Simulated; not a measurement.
Defect: interstitial Cu in MoN (P-6m2), neutral cell. The step: a concerted move, in which N travels most; the atom moves 1.70 Å along (0.07, 0.15, 0.58) of the unit cell; at the start the Cu atom holds a host N site and a host atom stands off its site; the moving atom starts with neighbours Cu at 2.10; 3 Mo at 2.04; N at 1.32 Å and ends with Cu at 2.05; Mo at 1.95, 3 Mo at 2.07 Å. A PBE band (plane-wave PAW, a 2×2×2 k-point mesh shifted by half a step along c, 54 host sites, 82 SCF runs with any check of the saddle's order, static, no finite-size correction) gives a forward barrier of 2.83 eV. The saddle point's order was not checked. The host's phase is taken as given; its stability against other phases was not computed. Sites that were not tried may lie lower.

Single points at the band's start and saddle point can refine it. Rough cost of one point, in units of the band's mean SCF on the same machine:

| Level | Cost of one point |
|---|---|
| PBE, a 4×4×4 k-point mesh shifted by half a step along c | about 9 |
| r2SCAN at 500 eV, a 2×2×2 k-point mesh shifted by half a step along c | about 3 |

### Question
Which of these move the barrier by more than 0.1 eV, and how far does each move it?

### Answer
PBE, a 4×4×4 k-point mesh shifted by half a step along c: +0.18 eV; r2SCAN at 500 eV, a 2×2×2 k-point mesh shifted by half a step along c: -0.03 eV. Each functional is compared with PBE at the same k-points.

The program is a code for electronic structure.
